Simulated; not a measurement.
Parameter sweep on the (001) slab of Mg6VBi (cut from a parent of space group no. 38; 16 atoms in the cell)

```yaml
crystal:
  lattice:
    - [5.22081, 0.00000, 0.00000]
    - [0.00000, 6.20890, 0.00000]
    - [0.00000, 0.00000, 21.25640]
  atoms:
    - { symbol: Mg, position: [0.50000, 0.24858, 0.71773] }
    - { symbol: Mg, position: [0.50000, 0.75142, 0.71773] }
    - { symbol: Mg, position: [0.00000, 0.76154, 0.54317] }
    - { symbol: Mg, position: [0.00000, 0.23846, 0.54317] }
    - { symbol: Mg, position: [0.00000, 0.00000, 0.67222] }
    - { symbol: Mg, position: [0.00000, 0.50000, 0.67687] }
    - { symbol: Mg, position: [0.50000, 0.74858, 0.45683] }
    - { symbol: Mg, position: [0.50000, 0.25142, 0.45683] }
    - { symbol: Mg, position: [0.00000, 0.26154, 0.28227] }
    - { symbol: Mg, position: [0.00000, 0.73846, 0.28227] }
    - { symbol: Mg, position: [0.00000, 0.50000, 0.41132] }
    - { symbol: Mg, position: [0.00000, 0.00000, 0.41597] }
    - { symbol: V, position: [0.50000, 0.00000, 0.58718], spin: 2.0 }
    - { symbol: V, position: [0.50000, 0.50000, 0.32628], spin: 2.0 }
    - { symbol: Bi, position: [0.50000, 0.50000, 0.58795] }
    - { symbol: Bi, position: [0.50000, 0.00000, 0.32705] }
```
(The spins are starting values, not results.)

Base run A: PBE, PAW files, self-consistent single point.

Its settings: kpoints.mp_grid.grid = 4 3 1; hamiltonian.xc = pbe; hamiltonian.pseudopotentials = {kind: paw} (the program's default PAW files); magnetization.spin_polarized = true; scf.occupations.method = methfessel_paxton; scf.occupations.width = 0.1 eV; efield.axis = 3; efield.dipole_correction = true.

The starting cell comes from a database of computed structures (which also holds hypothetical and non-ambient phases and stackings), without a prior relaxation at this level. The slab is cut from that crystal, and its faces are unrelaxed. The magnetic order is the one reached from the typed start; others were not searched systematically. Without a gap this mesh is coarse (it stands for a supercell whose shortest in-plane vector is 19 Å).

ΔF is the free energy per atom less that of run A. 

These are the values that this program gave, and no reference: magnetic slabs can end in a higher state. Runs C, E and H ended in another magnetic state, with almost no net moment, so their differences from run A mix the change of state with that of the mesh and are no measure of k-point convergence alone.

```
run  kpoints.mp_grid.grid, kpoints.mp_grid.shift  ΔF (meV/atom)  largest force (eV/Å)  size of the net moment (μB/atom)  k-points
---  -------------------------------------------  -------------  --------------------  --------------------------------  --------
A                                 4 3 1, default           0.00                 0.691                              0.40         6
B                                 2 2 1, default          -24.6                 0.591                              0.43         4
C                               2 2 1, 0.5 0.5 0            7.3                 0.691                              0.02         1
D                                 3 2 1, default          -16.8                 0.631                              0.45         4
E                               3 2 1, 0.5 0.5 0           20.9                 0.395                              0.02         2
F                                 3 3 1, default           -8.5                 0.676                              0.45         4
G                               3 3 1, 0.5 0.5 0           12.3                 0.446                              0.40         4
H                               4 3 1, 0.5 0.5 0          -1.34                 0.537                              0.00         4
I                                 4 3 1, 0.5 0 0           0.89                 0.668                              0.40         4
```

Run E against A: The free energy rises by 20.9 meV/atom, the largest force goes from 0.691 to 0.395 eV/Å and the size of the net moment goes from 0.40 to 0.02 μB/atom.

Run I against A: The free energy hardly moves (within 1 meV/atom), the largest force goes from 0.691 to 0.668 eV/Å and the size of the net moment stays at 0.40 μB/atom.

Run H against A: The free energy drops by 1.3 meV/atom, the largest force goes from 0.691 to 0.537 eV/Å and the size of the net moment goes from 0.40 to 0.00 μB/atom.

Keys are those of the program.
